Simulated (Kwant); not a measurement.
Kwant, Hückel tight-binding model, one pz orbital an atom, one spin, coherent transport at 0 K. Conductance is in e²/h.

Device: π system O=Cc1ccccc1 between two chain leads. The π system is taken as planar. Atoms are numbered from 0 in the order of the SMILES. Site energies (eV, carbon 0): [-2.7, 0.0, 0.0, 0.0, 0.0, 0.0, 0.0, 0.0]. Bonds (i, j, β in eV): (0,1,-2.7) (1,2,-2.7) (2,3,-2.7) (3,4,-2.7) (4,5,-2.7) (5,6,-2.7) (6,7,-2.7) (7,2,-2.7). Leads: chains of hopping −4.1 eV, joined by −0.81 eV to atoms 4 and 6.

Site energies and bond integrals are typed Hückel values.

Sweep values stay those of the base run.

One input was changed, with this effect: transmission at E = 0 < 1e-12 → 0.00088.

### Question
Which change was it?
A) contacts moved from atoms [4, 6] to [1, 4]
B) contacts moved from atoms [4, 6] to [1, 3]
C) contacts moved from atoms [4, 6] to [1, 5]
D) contacts moved from atoms [4, 6] to [4, 5]
E) contacts moved from atoms [4, 6] to [3, 7]
F) contacts moved from atoms [4, 6] to [3, 6]

### Answer
E, contacts moved from atoms [4, 6] to [3, 7]
